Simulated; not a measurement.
Re-slab (2×2) on GaN-ML (√3×√3), twisted by 210.0° (the planes next to the gap being Ga/N below and Re above; GaN-ML a predicted or substrate-bound sheet, here free; layers strained to one cell); the local minimum reached from a spacing of 2.1 Å, and another start can end elsewhere

Computed with PBE+D3(BJ) (plane waves to 420 eV, PAW). No spin–orbit coupling. Its k-point mesh 9×9×1, Fermi–Dirac width 0.05 eV. A dipole correction is on.

- gap between facing atomic planes = 2.48 Å
- step of the vacuum level across the stack (top less bottom) = +0.57 eV
- in-plane strain of Re-slab against the same thin slab relaxed alone = +1.6 %
- interaction energy of the frozen layers = -107.5 meV/Å²
- interaction energy without the D3 term at this geometry = -55.4 meV/Å²
- work functions of the lower and upper faces = 4.33 and 4.90 eV
- estimate of the barrier from a rigid shift of the sheet's edges = withheld, since binding this strong or this close can mix the sheet's bands with the metal's
- work function of the free Re-slab face = 4.99 eV
- electron barrier by the Schottky–Mott rule, from the layers frozen as in the stack = 2.33 eV (more than the frozen sheet's PBE gap of 2.08 eV: the rule puts the metal's Fermi level below the sheet's valence band top, so this is no real barrier height)

```xyz
22
Lattice="5.5548 0.0000 0.0000 -2.7774 4.8106 0.0000 0.0000 0.0000 27.7750" Properties=species:S:1:pos:R:3 pbc="T T T"
Ga     0.9129     1.5704     9.3140
Ga     0.9610     4.8160     9.3140
Ga    -1.8739     3.2348     9.3140
N     -0.8902     4.8054     9.0832
N      1.8293     3.1788     9.0832
N     -0.9391     1.6369     9.0832
Re     0.0000     0.0000    11.8419
Re    -1.3373     2.3198    11.7897
Re     2.6777    -0.0018    11.7897
Re     1.4370     2.4925    11.7897
Re     4.1525     0.7918    13.8944
Re     2.7927     3.2003    13.8944
Re     1.3869     0.8185    13.8944
Re     0.0000     3.2070    13.8864
Re     0.0000     0.0000    16.2090
Re    -1.3887     2.4053    16.2110
Re     2.7774     0.0000    16.2110
Re     1.3887     2.4053    16.2110
Re     4.1661     0.8018    18.2970
Re     2.7774     3.2070    18.2970
Re     1.3887     0.8018    18.2970
Re     0.0000     3.2070    18.2948
```
